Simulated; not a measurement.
Cell and atoms of amorphous Ga₅Sb₄₅:

```xyz
50
Lattice="11.0938 -0.7498 -0.7353 -0.7498 11.2981 -0.7990 -0.7353 -0.7990 11.0269" Properties=species:S:1:pos:R:3 pbc="T T T"
Ga     8.5578     6.1035     3.0115
Ga     2.2829     1.4237     7.5238
Ga     5.0435     2.8949     2.2371
Ga     3.1629     1.2766     1.3976
Ga     8.6831     6.5153     0.4263
Sb     8.2865     7.6291     8.9224
Sb     2.8264     7.7350     1.8230
Sb     1.7060     4.6103     2.6170
Sb     1.4617     2.0183    10.2920
Sb     3.3621     5.7137    -0.4769
Sb     5.6415     5.5666     1.4926
Sb     7.3023     9.0792     5.4712
Sb     1.3833     8.4712     4.4450
Sb     9.8059     6.8090     6.5260
Sb     3.6033    10.0452    -0.0926
Sb     1.4569     4.9808     7.1454
Sb     2.5948    10.2591     7.9617
Sb     6.6418     5.1340     8.2338
Sb     8.7630     0.3616     4.3570
Sb     7.5063     3.0698     5.4874
Sb    10.0935     1.5065     1.8940
Sb     7.0248     6.1215     5.2700
Sb     9.3102     8.8722     3.0951
Sb     4.4982     0.0387     6.1640
Sb    -0.1412     4.5628    -0.0481
Sb     7.9087     3.4387     2.5023
Sb     5.9545     9.3068     8.0724
Sb     5.9979     0.2957     3.0350
Sb     9.6738     3.7960     7.4260
Sb     0.1736     7.8469     0.5665
Sb    -0.3380    10.4540     9.5353
Sb     6.5356     1.3787     7.8751
Sb    -0.1136    10.2324     6.3426
Sb    -0.7453    10.6963     1.2690
Sb     1.3786     2.5988     4.7811
Sb     2.3937     0.0835     3.7284
Sb     4.5899     6.9828     9.4846
Sb    -0.0317     5.9420     4.6225
Sb     9.0129     0.2449     9.1768
Sb     7.6421     0.1550     0.6183
Sb     4.2511     5.8974     4.1635
Sb     3.2553     7.4095     6.6622
Sb     1.0558     7.3598     9.1180
Sb     4.6779     1.2382    10.3718
Sb     4.4204     3.0580     5.0540
Sb     4.0792     3.5211     8.0532
Sb     7.7675     4.1010    -0.4675
Sb     4.9769     9.0917     3.6786
Sb     6.7676     8.4018     1.0615
Sb    -0.5476     1.7913     7.4405
```

These are PBE-D3(BJ), scalar-relativistic without spin-orbit coupling (plane waves to 420 eV, PAW) values and carry that method's errors.

A CHGNet melt-quench gave the starting glass, which DFT then relaxed. The hot cell started wider than the set density and was brought back towards it in steps. It is the lowest in DFT energy of 3 quenches. It is a model cell: composition and starting density were chosen by hand, and all elements were melted together. The geometry includes D3(BJ) dispersion. Its density started from a set value of 6.35 and ended at 7.11 g/cm³. The quench (nominally 53 K/ps over its main leg) was far faster than any real one, so the model tends to hold more defects than a real film. One small periodic cell is one sample of the glass; other quenches scatter about these values. Volume and shape were free in the relaxation. Stress components on the final sampling reach 1.4 GPa. On a 2×2×2 Γ-centred mesh force components of up to 0.44 eV/Å stay, since the relaxation ran on one k-point at (1/4, 1/4, 1/4).

Bonds are counted up to Ga-Ga 2.93 Å, Ga-Sb 3.13 Å, Sb-Sb 3.38 Å.

Q: Give the coordination numbers, mean bond lengths and angles.

A: 
- Mean coordination of Ga = 5.20 (2 with 4, 1 with 5, 1 with 6, 1 with 7)
- Mean coordination of Sb = 5.87 (1 with 4, 10 with 5, 28 with 6, 6 with 7)
- Mean Sb-Sb bond = 3.115 Å (spread 0.119 Å, 121 counted)
- Mean Ga-Sb bond = 2.865 Å (spread 0.106 Å, 22 counted)
- Mean Ga-Ga bond = 2.620 Å (spread 0.001 Å, 2 counted)
- Bond angle at Ga = mean 104.0°, spread 27.4°
- Bond angle at Sb = mean 102.3°, spread 29.8°
